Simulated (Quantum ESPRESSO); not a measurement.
## How far to go with the plane-wave cutoff: Cd (P-3m1, 2 atoms in the cell)

```yaml
crystal:
  lattice:
    - [1.48553, -2.57301, 0.00000]
    - [1.48553, 2.57301, 0.00000]
    - [0.00000, 0.00000, 5.60314]
  atoms:
    - { symbol: Cd, position: [0.33333, 0.66667, 0.25892] }
    - { symbol: Cd, position: [0.66667, 0.33333, 0.75000] }
```

Method: PBE, SSSP 1.1.2 efficiency (PBE) pseudopotentials (plane waves; Quantum ESPRESSO).

Base settings: ecutwfc = 45 Ry; ecutrho = 360 Ry; occupations = smearing; smearing = gaussian; degauss = 0.0073499 Ry; potentials = {Cd: Cd.pbe-dn-rrkjus_psl.0.3.1.UPF}; K_POINTS = automatic 5 5 2 0 0 0; conv_thr = 1e-09 Ry; mixing_beta = 0.7.

Moved along: ecutrho.

The second cell is the first with its lattice scaled by 0.98.

The mesh stays at the base's, so the ladder's end is converged at best in this setting alone.

Only quantities that move along the ladder and can be compared are tabulated.

The count of work is k-points × plane waves × bands × iterations; it is no time. 

The starting cell has typed, rounded lattice constants, without a prior relaxation at this level. Its lattice was rescaled by up to half a per cent. One atom was moved a little off its site on purpose. Without a gap this mesh is coarse (it stands for a supercell whose shortest vector is 11 Å).

Steps (ecutwfc): 15.5 Ry; 18 Ry; 20 Ry; 22 Ry; 25 Ry; 27 Ry; 31 Ry; 36 Ry; 40 Ry; 45 Ry; 50 Ry; 54 Ry; 61 Ry; 68 Ry; 79 Ry; 90 Ry; 108 Ry.

### Question
What is the coarsest ecutwfc that holds the free energy within 5 meV/atom of the last step, with all finer ones?

### Answer
79 Ry; the step before is off by 8.6 meV/atom.

### Question
What is the coarsest ecutwfc that holds the energy of the compressed cell less the first within 0.2 meV/atom of the last step, with all finer ones?

### Answer
54 Ry, at 0.33 of the last step's count of work; the step before is off by 0.31 meV/atom.

### Question
What is the coarsest ecutwfc that holds the forces within 0.02 eV/Å of the last step, with all finer ones?

### Answer
25 Ry, at 0.13 of the last step's count of work; the step before is off by 0.039 eV/Å.

```csv
ecutwfc,free energy less the last step's (meV/atom),energy of the compressed cell less the first (meV/atom),pressure (GPa),largest difference of a force vector from the last step's (eV/Å),count of work / last
15.5 Ry,91747.73,-1358.46,-2209.01,0.040,0.071
18 Ry,41394.01,-256.69,-1230.00,0.571,0.090
20 Ry,21655.82,-516.06,-730.10,0.451,0.10
22 Ry,10626.82,-221.81,-405.87,0.039,0.10
25 Ry,3623.85,-16.30,-165.64,0.010,0.13
27 Ry,1703.95,-9.53,-86.64,0.006,0.14
31 Ry,334.93,42.79,-16.30,0.004,0.14
36 Ry,106.92,49.42,3.15,0.000,0.20
40 Ry,103.07,49.31,3.52,0.000,0.20
45 Ry,76.35,49.20,2.17,0.000,0.27
50 Ry,38.25,49.63,2.31,0.000,0.32
54 Ry,18.89,49.42,3.02,0.001,0.33
61 Ry,9.07,49.30,3.82,0.001,0.42
68 Ry,8.56,49.31,3.84,0.000,0.45
79 Ry,3.65,49.28,3.69,0.000,0.62
90 Ry,0.54,49.32,3.87,0.001,0.83
108 Ry,0.00,49.31,3.89,0.000,1.0
```

The energy difference between the two cells stays within 1 meV/atom of the last step's from 36 Ry on, the total only from 90 Ry on: much of the error is common to both cells and cancels.

Two neighbours can agree and both be off: 61 Ry and 68 Ry differ by 0.51 meV/atom in the free energy, yet lie about 8.6 meV/atom from the last step.

At the lowest cutoff the pressure lies 2210 GPa under the last step's, the usual sign of Pulay stress in an incomplete plane-wave basis.
